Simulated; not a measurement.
# PBE against r2SCAN: Rh, biaxial strain −1.10 %, plane normal [110], relaxed out of plane

The parent structure is Rh in the fcc (Cu type) structure (space group Fm-3m, No. 225; a = 3.8320 Å; relaxed with 0.1 eV smearing). Axes: x, y, z lie along the cube axes.

(Cell as relaxed with PBE.)

Levels (PAW): PBE (420 eV, no spin-orbit coupling); r2SCAN (500 eV, no spin-orbit coupling).

Each level relaxes its own structure.

| base | PBE | r2SCAN |
|---|---|---|
| volume per atom | 14.07 Å³ | 13.73 Å³ |
| lattice parameter a | 3.832 Å | 3.802 Å |
| band gap | zero | zero |

Now apply this change: compressive biaxial strain of 1.10 % in the plane normal to [110], as in epitaxy on a mismatched substrate; the out-of-plane cell vector and the atoms relax.

```json
[
 {"quantity": "pressure (mean of the normal stresses, compression positive)", "PBE": "4.1 GPa", "r2SCAN": "[?]"},
 {"quantity": "energy relative to the base (free energy F)", "PBE": "+5.8 meV/atom", "r2SCAN": "[?]"}
]
```

Q: Given the PBE results, estimate those of r2SCAN.

A: 
- pressure (mean of the normal stresses, compression positive), r2SCAN: 4.4 GPa
- energy relative to the base (free energy F), r2SCAN: +6.1 meV/atom

PBE's pressure lies 0.3 GPa below r2SCAN's; PBE's energy relative to the base lies 0.3 meV/atom below r2SCAN's. Neither level is exact; r2SCAN is the comparison here, not a measurement.

No phonon test of stability was made. The final runs are not spin-polarised.
